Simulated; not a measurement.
Here is the system:

```xyz
2
Lattice="0.0000 2.2460 2.3465 2.2460 0.0000 2.3465 2.2460 2.2460 0.0000" Properties=species:S:1:pos:R:3 pbc="T T T"
Zn     0.0000     0.0000     0.0000
O      3.3691     3.3691     3.5197
```

All values below come from r2SCAN with spin-orbit coupling, rigid bands (plane waves, PAW). Condition of this run: uniaxial stress zz = -2 GPa (compression positive) (the target of the relaxation). How the cell was made: cell and atoms relaxed with r2SCAN, then loaded as said.

Question: Predict the electron conductivity mass (n e² τ/σ) at 300 K, by direction if it differs.

Answer: 0.190 (x), 0.190 (y), 0.20 (z) mₑ.

Question: Predict the hole conductivity mass (n e² τ/σ) at 300 K, by direction if it differs.

Answer: 1.46 (x), 1.46 (y), 1.62 (z) mₑ.

Question: And the band gap?

Answer: 1.07 eV at this level; semilocal functionals usually fall short of the measured gap.

Rigid bands, one relaxation time for all states, no polarons.

ZnO under load (space group I-4m2) is not the form stable at room temperature and pressure; it is a metastable, high-pressure, high- or low-temperature or hypothetical form.
